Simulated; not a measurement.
A stack in vacuum: Co, three planes-slab (1×1) on hcp Ru, six planes-slab (1×1), started at parallel, no shift (facing atoms over hollows or bridges; layers strained to one cell; started ferromagnetic); the local minimum reached from a spacing of 2.3 Å, and another start can end elsewhere.

Levels used, each named beside its values: PBE+D3(BJ) (plane waves to 420 eV, PAW); r2SCAN (plane waves to 500 eV, PAW). Geometries and values that name no level are of the first. No spin–orbit coupling; the geometry lies near a switch of the D3 term's coordination numbers. Its k-point mesh 18×18×1, Fermi–Dirac width 0.05 eV. A dipole correction is on.

Predict its spacing and binding.


```
Item                                                                                         Result
---------------------------------------------------------------------------------  ----------------
gap between facing atomic planes                                                             2.03 Å
step of the vacuum level across the stack (top less bottom)                                -0.45 eV
in-plane strain of Co, three planes-slab against the same thin slab relaxed alone           +10.4 %
interaction energy of the frozen layers                                               -364.1 meV/Å²
interaction energy without the D3 term at this geometry                               -280.5 meV/Å²
interaction energy at r2SCAN, without a dispersion term, at this geometry             -292.4 meV/Å²
work functions of the lower and upper faces                                        5.04 and 4.59 eV
```
